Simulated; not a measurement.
# Pb_Zn+V_O in wurtzite ZnO

Method: PBE, PAW (plane waves to 420 eV). A supercell of 96 sites (3×2×2 repeats of a cell of 8 atoms) was used; the energies come from a 2×2×2 shifted sampling of its zone. Sites at the start: the Zn site; O 2.01 Å away, along c. Charged cells carry a point-charge image correction with potential alignment at far atoms. Dielectric constants: PBE linear response of the host. Host gap at this level: 0.74 eV. A cell of this size leaves errors of a few tenths of an eV. Levels are measured in PBE's own, too narrow, gap. Spin–orbit coupling is left out, which matters for these heavy elements. Each state is the lowest found from its start.

Formation energies E_f are given with the Fermi level at the valence-band maximum. Chemical conditions: O-rich (Δμ(O) = 0.00 eV, Δμ(Zn) = -2.85 eV, Δμ(Pb) = -2.38 eV, bounded by PbO2 (P4_2/mnm); only phases computed here count, gases as isolated molecules at 0 K). Reference phases: O: O2 molecule in a box, Pb: fcc Pb, Zn: hcp Zn.

The name describes the start; the neighbours show where the atoms ended.

Charges with a result: +2, +1, 0, −1. Others weren't obtained, and one of them could lie lower, also by skipping a charge.

```
charge         moment (μB)  largest move off a lattice site (Å)  neighbours of the last Pb atom of the defect at the end (Å)  image correction with alignment (eV)  E_f, O-rich (eV)
------  ------------------  -----------------------------------  -----------------------------------------------------------  ------------------------------------  ----------------
+2      not spin-polarised                                 0.52                                       O 2.23, O 2.23, O 2.23                                  0.86              2.02
+1†               quenched                                 0.53                                       O 2.24, O 2.24, O 2.24                                  0.31                 –
0†      not spin-polarised                                 0.30            O 2.29, O 2.30, O 2.31, Zn 3.16, Zn 3.17, Zn 3.17                                  0.00                 –
−1†               quenched                                 0.32            O 2.31, O 2.31, O 2.32, Zn 3.13, Zn 3.15, Zn 3.16                                 -0.03                 –
```

† Not settled in this cell, so neither a level nor a formation energy is given: charge +1: a level filled in part, carriers not clearly localised, level within 0.1 eV of a band edge or past it; charge 0: carriers not clearly localised, level within 0.1 eV of a band edge or past it; charge −1: a level filled in part, carriers not clearly localised, level within 0.1 eV of a band edge or past it.

Starting moments that weren't kept: charge +1 began with 1 μB and ended with 0.0; charge −1 began with 1 μB and ended with 0.0.

Flagged in the runs: a doubtful potential alignment, a host whose relaxation on this sampling wasn't shown to rest, a strain field that reaches the edge of the cell.

All states together cost very roughly 5 core-hours.
